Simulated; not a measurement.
A15 Cr3Si, treated with PBEsol (PAW).

Numerical settings: plane-wave cutoff 520 eV, 12×12×12 k mesh, Fermi–Dirac smearing 0.05 eV, no spin polarisation, scalar-relativistic PAW data made under PBE.

Cell (relaxed at this level):

```xyz
8
Lattice="4.4652 0.0000 0.0000 0.0000 4.4652 0.0000 0.0000 0.0000 4.4652" Properties=species:S:1:pos:R:3 pbc="T T T"
Cr     1.1163     0.0000     2.2326
Cr     2.2326     1.1163     0.0000
Cr     2.2326     3.3489     0.0000
Cr     3.3489     0.0000     2.2326
Cr     0.0000     2.2326     3.3489
Cr     0.0000     2.2326     1.1163
Si     2.2326     2.2326     2.2326
Si     0.0000     0.0000     0.0000
```

### Question
What does this level give for the bulk modulus and pressure derivative B′ of the bulk modulus?

### Answer

bulk modulus: 266 GPa
pressure derivative B′ of the bulk modulus: 4.2

The run finds no gap.

The computed numbers hold no vibrational or temperature effects.
